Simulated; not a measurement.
A user runs the unnamed code on ZrN (Fm-3m, 2 atoms in the cell) and asks whether the run is sound. The aim is a self-consistent single point with DFT, PBE, plane waves, PAW files.

Cell that was meant: a = 3.2777 Å, b = 3.2777 Å, c = 3.2777 Å, α = 60.00°, β = 60.00°, γ = 60.00°.

Part of the input:

Unnamed-code input:
```yaml
  xc: pbe
  pseudopotentials: { paw: { folder: ./paw }, kind: paw }
scf:
  occupations: { method: fermi_dirac, width: 1.0 }
output:
  forces: true
  eigenvalues: true
```

Log, with long lists cut:

```
WARN dft: RAYON_NUM_THREADS=1 ignored (pool sized by the plan → 1); use --threads N
   [... lines left out ...]
Symmetry: 48 space group operations
Space group: Fm-3m (ITA 225), of the structure as read, at distance tolerance 2.9e-5 Å
k-points: 145 of 4096
Initial density: superposition of atomic densities (chi_scale 0.1, normalization cell, long waves kept (reshape's long-wave potential 0.00 eV rms))
Initial wavefunctions: pseudopotential atomic-orbital guess
Eigensolver: davidson
Functional: x = pbe(κ = 0.804, μ = 0.2195149727645171), c = pbe(β = 0.06672455060314922)
SCF iter   1: F=—  HF=-4572.498066 eV  |F-HF|=—  |Δ(HF+E_count)|=         —  Δρ=3.78e-2  dr2=4.02e-1  ethr=3.10e-3  ⟨swp⟩=4.8  Hψ=10642  notcnv=0
all-band conjugate gradients solve this SCF's bands
preconditioner: auto → none
SCF iter   2: F=—  HF=-4572.489522 eV  |F-HF|=—  |Δ(HF+E_count)|=   8.54e-3  Δρ=2.72e-2  dr2=2.35e-1  ethr=2.37e-3  ⟨swp⟩=1.0  Hψ=3625  notcnv=0
SCF iter   3: F=—  HF=-4572.455159 eV  |F-HF|=—  |Δ(HF+E_count)|=   3.44e-2  Δρ=1.95e-3  dr2=5.11e-4  ethr=1.38e-3  ⟨swp⟩=1.0  Hψ=2486  notcnv=0
SCF iter   4: F=—  HF=-4572.455586 eV  |F-HF|=—  |Δ(HF+E_count)|=   4.27e-4  Δρ=2.95e-4  dr2=1.95e-5  ethr=3.01e-6  ⟨swp⟩=2.3  Hψ=3896  notcnv=0
SCF iter   5: F=—  HF=-4572.455588 eV  |F-HF|=—  |Δ(HF+E_count)|=   2.36e-6  Δρ=4.35e-5  dr2=1.70e-7  ethr=1.15e-7  ⟨swp⟩=2.6  Hψ=4244  notcnv=0
SCF iter   6: F=-4572.455588 eV  HF=-4572.455588 eV  |F-HF|=4.98e-9  |Δ(HF+E_count)|=   1.43e-7  Δρ=7.71e-6  dr2=5.82e-9  ethr=5.88e-10  ⟨swp⟩=5.4  Hψ=10026  notcnv=0
SCF 1 converged in 6 iterations: F = -4572.455588 eV  dr2 = 5.82e-9
Free energy (F): -4572.455588 eV
Internal energy: -4569.995140 eV  (E = F + TS)
E sigma→0 (E₀):  -4571.225364 eV
Entropy (-TS):   -2.460448 eV (-1230.224 meV/atom)
Fermi energy:    16.616578 eV
--- Forces (eV/Å), atoms counted from 1 ---
  atom   1  Zr     0.00000000    -0.00000000    -0.00000000
  atom   2  N     -0.00000000    -0.00000000    -0.00000000
--- Stress (GPa, compression-positive) ---
        3.502922      -0.000000       0.000000
       -0.000000       3.502922      -0.000000
        0.000000      -0.000000       3.502922
  P = ⅓ Tr σ = 3.5029 GPa (35.029 kbar)
  The stress holds the Pulay correction. Without it, at fixed plane waves, as pw.x and ABINIT print it: P = 3.3037 GPa
```

Question: Is this run sound? If not, what is wrong?

Answer: The run is not sound. The fault is a smearing width that is far too large. A width of many tenths of an electronvolt moves electrons far across the Fermi level or the gap, and the free energy and its derivatives carry a large smearing term. To fix it, use a width small against the gap or band features. The run converged in 6 iterations without an error; against the sound input the free energy falls by 565 meV/atom and the pressure goes from -6.14 to 3.50 GPa.

An input that runs soundly differs in these lines (not the only fix; some lines may just follow from the change or write a value another way):
```diff
-  occupations: { method: fermi_dirac, width: 1.0 }
+  occupations: { method: fermi_dirac, width: 0.05 }
```

With that input, the run converged in 6 iterations: free energy E − TS (on the zero of these files) -4571.3251 eV; Fermi level (on the code's own zero) 17.04 eV; pressure -6.14 GPa (DFT, PBE, plane waves, PAW files).

On the sound input: the starting cell comes from a database of computed structures (which also holds hypothetical and non-ambient phases and stackings), without a prior relaxation at this level. Its lattice was rescaled by a random factor within 2.5 % of one. With a pressure of about -6 GPa the cell is away from its equilibrium volume at this level. The unnamed code's pressure includes its estimate of the finite-basis (Pulay) stress.
